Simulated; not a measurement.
Base system: Zn in the hcp (Mg type) structure (space group P6_3/mmc, No. 194; relaxed with 0.1 eV smearing).

```
CELL_PARAMETERS angstrom
      2.61293     0.00000     0.00000
     -1.30646     2.26286     0.00000
      0.00000     0.00000     4.78146
ATOMIC_POSITIONS crystal
  Zn 0.66667 0.33333 0.75000
  Zn 0.33333 0.66667 0.25000
```

Cartesian axes are those of the cell as printed.

All numbers come from PBEsol, PAW, 420 eV (spin-orbit coupling left out), with a 25×25×13 k-mesh and 0.1 eV Fermi-Dirac smearing. Energies are electronic free energies at that smearing.

Base values:

```
Property    Value
--------  -------
Pressure  0.0 GPa
```

Modification: the cell is stretched by 2.00 % along z with no lateral relaxation; the atoms relax in the strained cell.

Problem. What does the calculation give for the energy relative to the base and pressure after the change?

Solution. The energy increases by 1.6 meV/atom; the pressure (mean of the normal stresses, compression positive) goes from zero to -1.3 GPa.

The relaxed cell of zinc depends strongly on k-mesh and smearing: with a 20×20×10 mesh and 0.05 eV, c relaxes to 4.66 Å instead of 4.78 Å, a larger shift than the strain applied here. The energy and pressure changes therefore hold for the stated settings only.

Stability against distortions was not tested.
